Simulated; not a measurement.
Start from BeSe in the zinc blende structure (space group F-43m, No. 216; a = 5.129 Å).

The other end (x = 1) is BeTe in the zinc blende structure (space group F-43m, No. 216): 22.00 Å³/atom, gap 1.84 eV.

The values are results of PBEsol, spin-orbit coupling left out, not measurements.

For the base:

```
Item                                Result
---------------------  -------------------
Valence-band top at Γ  0.00, 0.00, 0.00 eV
Band gap                           2.47 eV
```

One thing is altered: Te replaces 33.3 % of the Se, ordered in a cell of 6 atoms (starting symmetry P3m1) and fully relaxed.

Starting cell:

```yaml
crystal:
  lattice:
    - [-2.64847, 0.00000, -2.64847]
    - [2.64847, -2.64847, 0.00000]
    - [-5.29695, -5.29695, 5.29695]
  atoms:
    - { symbol: Te, position: [0.00000, 0.00000, 0.75000] }
    - { symbol: Se, position: [0.33333, 0.66667, 0.41667] }
    - { symbol: Se, position: [0.66667, 0.33333, 0.08333] }
    - { symbol: Be, position: [0.00000, 0.00000, 0.00000] }
    - { symbol: Be, position: [0.33333, 0.66667, 0.66667] }
    - { symbol: Be, position: [0.66667, 0.33333, 0.33333] }
```

**Question.** What does the calculation give for the valence-band top at Γ after the change?

**Answer.** The valence-band top at Γ (three highest levels, from the VBM) goes from 0.00, 0.00, 0.00 eV to 0.00, 0.00, -0.74 eV.

**Question.** How does this affect the band gap?

**Answer.** The band gap decreases by 0.94 eV (2.47 eV → 1.53 eV).

**Question.** What does the calculation give for the mixing energy after the change?

**Answer.** The mixing energy comes out as +39 meV/atom.

These are small ordered cells, not random alloys; other orderings at the same x differ. With Te present, leaving out spin-orbit coupling can change the band edges. No phonon test of stability was made.
